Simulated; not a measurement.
Structure of beta Ga2O3, N on a Ga site (periodic cell): The frame is taken from a snapshot of dynamics held at 250 K (mean kinetic temperature of the stretch 241 K), run with the CHGNet potential and a short-range wall. The name is that of the starting crystal, which the dynamics can distort; the cell is held at a set size, which can lie a per cent or two off the relaxed lattice, and any defect was built in by hand and is neutral. The stretch lasted under a few ps.

```xyz
120
Lattice="12.5974 0.0000 0.0000 0.0000 9.3561 0.0000 -2.8146 0.0000 11.5510" Properties=species:S:1:pos:R:3 pbc="T T T"
Ga     0.0448     0.0405     4.4938
Ga     4.9111     1.5071     1.0703
Ga     1.4477     1.5247     1.8818
Ga     3.3132     0.0630     3.9757
O      1.9903     0.0655     0.6130
O      3.1222     1.6333     5.0919
O      1.3964     0.0739     3.3169
O      3.5630     1.4732     2.4741
O      5.9096     0.0434     1.5373
O     -1.0297     1.5438     4.3955
Ga     6.3331     1.5242     4.6455
Ga    11.0183     9.2768     1.2027
Ga     7.8233     9.3187     1.8775
Ga     9.5958     1.4174     4.0967
O      8.1718     1.5891     0.7067
O      9.2490     9.2275     5.1721
O      7.6707     1.4003     3.4250
O      9.7636     9.3346     2.5960
O     12.1518     1.4233     1.5641
O      5.3134     9.2997     4.5735
Ga    -1.2174     9.3560    10.3181
Ga     3.5430     1.5516     6.9947
Ga     0.1686     1.5767     7.5653
Ga     1.9514     0.0247     9.6526
O      0.4351     9.3137     6.3436
O      1.5867     1.5616    10.8272
O      0.0586     0.0945     8.9610
O      2.1887     1.5915     8.2350
O      4.4495     9.3468     7.3905
O     -2.3720     1.4317    10.0706
Ga     4.7747     1.7042    10.4679
Ga     9.8257     0.0006     6.8747
Ga     6.3909     0.1115     7.8828
Ga     8.3031     1.4920     9.7671
O      6.6120     1.6615     6.5225
O      7.9347     9.2927    10.9365
O      6.1445     1.6427     9.1123
O      8.4015     0.0113     8.3234
O     10.6998     1.5846     7.2729
O      3.8775     0.1022    10.2823
Ga     0.0356     3.1183     4.5358
Ga     4.8288     4.7103     1.1240
Ga     1.6514     4.6729     1.7264
Ga     3.4128     3.0747     3.9653
O      1.8686     3.0601     0.6085
O      2.9644     4.6891     5.1326
O      1.4117     2.9816     3.2492
O      3.5654     4.6515     2.5648
O      5.8212     3.1366     1.4007
O     -0.9761     4.6677     4.2480
Ga     6.3291     4.6709     4.3728
Ga    11.3055     3.1414     1.3489
Ga     7.7835     3.1937     1.7465
Ga     9.6801     4.5625     3.9457
O      8.2362     4.7120     0.6428
O      9.2851     3.0559     5.1164
O      7.8078     4.5369     3.2179
O      9.8866     3.0209     2.5480
O     -0.3319     4.7420     1.5014
O      5.3840     3.1133     4.3255
Ga    -1.4022     3.1150    10.3150
Ga     3.3971     4.7353     7.0013
Ga     0.1064     4.6794     7.5094
Ga     1.9616     3.1633     9.7206
O      0.4597     3.1260     6.3666
O      1.5965     4.7033    10.7501
O      0.0049     3.1343     9.0286
O      2.0298     4.7942     8.1730
O      4.4203     3.2053     7.3906
O     -2.3421     4.7593    10.0867
Ga     4.8671     4.8180    10.4481
Ga     9.6559     3.0965     6.9736
Ga     6.2930     3.0546     7.8880
Ga     8.2229     4.7204     9.8108
O      7.0626     5.1827     6.1550
O      8.1468     3.0073    11.0339
O      6.3618     4.5036     9.2151
O      8.2845     3.0734     8.1961
O     10.7499     4.6050     7.3078
O      3.8662     3.2330    10.1412
Ga     0.0640     6.2678     4.5801
Ga     4.7806     7.8549     1.2097
Ga     1.5169     7.8368     1.7856
Ga     3.2262     6.1850     4.0169
O      1.9557     6.2350     0.6503
O      2.9678     7.8319     5.0625
O      1.4301     6.2299     3.2229
O      3.4104     7.7882     2.4288
O      5.8792     6.2360     1.4420
O     -0.9742     7.8104     4.3468
Ga     6.2439     7.6968     4.4064
Ga    11.0713     6.1647     1.1621
Ga     7.7289     6.1936     1.8431
Ga     9.6923     7.7141     3.9880
O      8.1635     7.7381     0.7013
O      9.3976     6.0825     5.1551
O      7.7173     7.7414     3.3039
O      9.8238     6.0976     2.4746
O     12.1744     7.7962     1.4879
O      5.2964     6.1957     4.2500
Ga    -1.3673     6.2485    10.3905
Ga     3.4253     7.7807     6.9686
Ga     0.1266     7.7218     7.4981
Ga     1.9252     6.3140     9.6008
O      0.4273     6.2161     6.4209
O      1.5487     7.9524    10.9759
O      0.0261     6.3647     8.9863
O      2.1260     7.8390     8.3676
O      4.3338     6.2760     7.2086
O     -2.2934     7.8925    10.1648
Ga     4.9745     7.9322    10.4082
Ga     9.7395     6.2337     7.0316
N      6.6066     6.1855     6.7611
Ga     8.2836     7.8085     9.7113
O      6.9563     7.3320     6.1768
O      7.8925     6.2998    10.9703
O      6.3225     8.0804     9.1423
O      8.4913     6.2296     8.4891
O     10.7194     7.7259     7.2198
O      3.9178     6.3490    10.1130
```

The numbers are results of PBE, scalar-relativistic without spin-orbit coupling (plane waves to 420 eV, PAW), not measurements. Sampling: the zone centre alone; Fermi-Dirac width 0.01 eV; collinear spin, started from moments on atoms next to the defect (it ended at a net 0.0 μB; no other start was tried, so the spin state can be metastable).

Task: What static pressure (without the ions' kinetic part) does the frame have on this sampling and cutoff?

Result: -2.58 GPa

Task: Predict the force on each atom.

Result: 
```csv
atom,Fx,Fy,Fz
Ga1,-1.24,-0.34,1.39
Ga2,-0.92,0.60,0.39
Ga3,0.76,-0.10,-1.20
Ga4,0.45,-0.51,-0.55
O5,-0.35,-0.41,0.62
O6,-0.01,-0.86,1.72
O7,0.97,-0.42,-0.97
O8,0.07,0.43,0.40
O9,-0.26,-1.13,0.36
O10,0.04,0.14,-0.14
Ga11,-0.38,-0.28,1.22
Ga12,1.64,0.41,-0.09
Ga13,0.24,0.29,-0.10
Ga14,0.27,1.20,-1.13
O15,-0.25,0.20,0.19
O16,-0.23,-0.09,-0.26
O17,0.66,0.25,-0.93
O18,-0.35,-0.51,-0.12
O19,-0.32,0.66,0.10
O20,-0.02,-0.46,-0.62
Ga21,-0.47,0.32,0.97
Ga22,0.45,0.73,-0.97
Ga23,-0.38,-0.10,-0.19
Ga24,0.27,0.08,0.76
O25,0.13,0.14,0.53
O26,0.24,0.50,0.34
O27,0.11,-0.22,-0.36
O28,-1.02,0.09,0.40
O29,0.08,-0.46,-0.41
O30,0.59,1.70,-0.17
Ga31,0.78,-0.96,0.17
Ga32,0.10,-0.25,2.06
Ga33,-0.34,0.26,-0.20
Ga34,0.42,0.46,0.83
O35,0.05,-0.77,-0.13
O36,-0.32,0.54,-0.04
O37,0.37,-0.89,1.10
O38,0.00,0.18,-1.01
O39,0.60,-0.50,-0.14
O40,-0.20,-0.28,-0.54
Ga41,-0.55,-0.17,0.31
Ga42,-0.16,-0.19,-0.82
Ga43,-0.62,-0.27,0.03
Ga44,-0.39,0.95,-0.86
O45,-0.04,0.49,0.14
O46,0.17,-0.89,0.24
O47,0.22,0.70,0.14
O48,-0.43,-0.17,-0.60
O49,0.34,0.15,0.23
O50,0.91,0.24,0.32
Ga51,-0.04,-0.04,-0.29
Ga52,0.15,-1.14,-0.94
Ga53,0.98,-1.08,-0.06
Ga54,0.85,0.02,-0.16
O55,-0.34,-0.05,0.49
O56,-0.23,-0.10,0.73
O57,-1.41,0.61,0.05
O58,-0.86,0.46,0.25
O59,-0.13,-0.56,-0.01
O60,-0.08,0.31,0.06
Ga61,-0.67,-0.48,0.39
Ga62,0.93,-0.01,-1.22
Ga63,-0.28,-0.75,0.64
Ga64,-0.55,-0.51,-0.43
O65,0.15,-0.23,0.10
O66,0.05,0.84,1.87
O67,0.24,-0.10,-0.39
O68,-0.91,-0.52,1.15
O69,0.02,-0.19,-0.63
O70,-0.28,-1.51,-0.02
Ga71,0.98,-0.44,-1.62
Ga72,0.74,0.26,-0.45
Ga73,0.42,1.08,0.20
Ga74,-0.26,-0.08,-0.21
O75,-0.88,-1.45,-0.78
O76,-0.17,0.78,-0.77
O77,-0.89,-0.18,0.51
O78,-0.05,0.09,0.82
O79,-0.29,0.46,-0.26
O80,-0.33,0.51,-0.12
Ga81,-0.74,-0.72,-0.61
Ga82,0.74,0.02,-0.73
Ga83,-0.01,-0.01,-0.80
Ga84,0.49,0.73,-0.47
O85,0.13,0.05,-0.39
O86,0.16,-0.03,0.96
O87,-0.49,0.00,0.67
O88,0.33,0.11,1.07
O89,-1.00,0.20,0.15
O90,0.09,-0.14,-0.25
Ga91,0.15,1.61,0.19
Ga92,1.84,0.89,0.53
Ga93,1.74,0.63,-0.48
Ga94,-0.03,-0.81,-0.07
O95,0.07,0.66,0.06
O96,0.04,0.89,-0.14
O97,0.12,-0.49,-0.65
O98,-1.22,0.68,1.24
O99,-0.53,-0.47,0.18
O100,-0.96,-0.95,-0.48
Ga101,0.23,1.36,-0.29
Ga102,0.26,0.81,-0.57
Ga103,-0.48,1.39,0.62
Ga104,0.32,-0.07,1.07
O105,0.33,0.00,-1.22
O106,0.10,-0.81,-0.84
O107,-0.60,-0.40,0.47
O108,-0.21,0.25,-0.91
O109,0.21,-0.54,-0.23
O110,-0.20,-1.40,-0.33
Ga111,-0.33,-0.44,-0.09
Ga112,-0.44,-1.70,0.38
N113,1.19,1.68,1.48
Ga114,-0.04,-0.60,-0.05
O115,-0.82,-0.27,0.43
O116,-0.29,-0.39,-0.77
O117,-0.09,-0.39,0.30
O118,0.79,0.26,-0.77
O119,0.82,1.59,0.16
O120,-0.24,0.36,-0.15
```
(forces in eV/Å)
